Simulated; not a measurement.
A calculation on GeSb4Te7 (P-3m1, No. 164, 12 atoms in the cell; start mp-29641) returned lattice constant a 4.270 Å, lattice parameter c 24.094 Å, equilibrium volume per atom 31.71 Å³/atom, formation enthalpy -0.116 eV/atom.

**Question.** Which level of theory produced these numbers?
A. r²SCAN
B. PBE-D4
C. PBE-D3(BJ)
D. r²SCAN+rVV10

**Answer.** D, r²SCAN+rVV10

The others give: r²SCAN 4.292 Å, 24.726 Å, 32.88 Å³/atom, -0.111 eV/atom; PBE-D3(BJ) 4.258 Å, 23.326 Å, 30.53 Å³/atom, -0.123 eV/atom; PBE-D4 -0.123 eV/atom, in the PBE-D3(BJ) cell, which its relaxation left unchanged, so these runs don't show how the two levels' lattice constants differ.

Unless a cell is named, each level is at its own relaxed cell (PBE-D3(BJ) 30.53, r²SCAN 32.88, r²SCAN+rVV10 31.71 Å³/atom).

Caveats: a distance lies near a switch of the dispersion term, which can move the cell (PBE-D3(BJ), PBE-D4); the relaxation could not lower the start's symmetry, so the cell can be a saddle point above a distorted one (r²SCAN, PBE-D3(BJ), PBE-D4, r²SCAN+rVV10). The program's density-functional and Hartree–Fock values are scalar-relativistic unless marked +SOC, with PAW data made under PBE.

A start named mp-… is a Materials Project structure, which need not be a measured phase.
